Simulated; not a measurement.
For Rh2Ge (Pnma, No. 62, 12 atoms in the cell; start mp-22585), PBE (plane waves, PAW) gives:

| Property | Value |
|---|---|
| volume per atom | 14.25 Å³/atom |
| enthalpy of formation | -0.453 eV/atom |

Q: What does r²SCAN+rVV10 (PAW) give for the same quantities?

A: 
- equilibrium volume per atom: 13.76 Å³/atom (decreases by 3.4 %)
- formation enthalpy: -0.483 eV/atom (moves by -0.030 eV/atom)

Changes are worked out from the printed values.

Unless a cell is named, each level is at its own relaxed cell (PBE 14.25, r²SCAN+rVV10 13.76 Å³/atom).

The crystal itself was run without spin with PBE, r²SCAN+rVV10; a magnetic state was not tried in these runs.

Caveats: the relaxation could not lower the start's symmetry, so the cell can be a saddle point above a distorted one (PBE, r²SCAN+rVV10). The program's density-functional and Hartree–Fock values are scalar-relativistic unless marked +SOC, with PAW data made under PBE.

A start named mp-… is a Materials Project structure, which need not be a measured phase.
